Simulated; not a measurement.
Consider the following.

```xyz
5
Lattice="3.9308 0.0000 0.0000 -1.9654 3.4042 0.0000 0.0000 0.0000 6.1120" Properties=species:S:1:pos:R:3 pbc="T T T"
La     1.9654     1.1347     4.6069
La     0.0000     2.2694     1.5050
O      1.9654     1.1347     2.1643
O      0.0000     2.2694     3.9476
O      0.0000     0.0000     0.0000
```

Space group of this cell: P-3m1. The cell is taken as given; by r2SCAN its mean pressure is 0.6 GPa.

All values below come from r2SCAN (plane waves, PAW).

The current runs along the normal of the first two printed vectors; no spin-orbit coupling. Scaled by the factor s: all lengths (ions clamped). Meshes 12×12×6 and 12×12 across the current in all rows.

```
s     mean pressure (GPa)  slowest mid-gap decay constant κ (1/Å)
----  -------------------  --------------------------------------
0.98                 10.4                                       ?
1.00                  0.6                                   0.419
1.02                 -6.8                                   0.397
```

Task: Take the slope of the slowest mid-gap decay constant κ against ln s from the two given rows, extrapolate to s = 0.98, and say what the run there gives.

Result: Slope = (0.397 − 0.419) / ln 1.02 = -1.11 1/Å. The line gives 0.419 + (-1.11) × ln 0.98 = 0.441 1/Å. The run gives 0.426 1/Å, 0.015 1/Å under the line, 69 % of the predicted step. The slowest decay has changed branch: in the two given rows it lies at the zone centre of the plane across the current, at s = 0.98 at (0.5, 0). At the zone centre the run gives 0.444 1/Å, close to the line.
